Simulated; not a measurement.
The reference is AlB₂ (space group P6/mmm, No. 191; a = 2.997 Å, c = 3.266 Å; relaxed with 0.1 eV smearing). Axes: x lies along a and z along c of the hexagonal cell.

All numbers come from an electronic-structure code, PBEsol, PAW, cutoff 420 eV, no SOC.

Now apply this change: uniaxial strain ε_yy = −3.38 %, all other strain components held at zero, atoms relaxed at fixed cell.

**Question.** Predict the stress tensor and what it implies for the stiffness.

**Answer.** Stress of the strained cell less that of the base (GPa, compression positive):
```
    3.7     0.0     0.0
    0.0    21.1     0.0
    0.0     0.0     0.5
```

Then −Δσ_ii/ε with ε = -0.0338 gives secant stiffness values (nonlinear terms included at this strain): C22 ≈ 625 GPa, C12 ≈ 110 GPa and C23 ≈ 14 GPa.

As a check, the harmonic strain energy −½ V₀ Δσ:ε is 19 meV/atom; the computed energy rise is 18 meV/atom.

No phonon test of stability was made. The final runs are not spin-polarised.
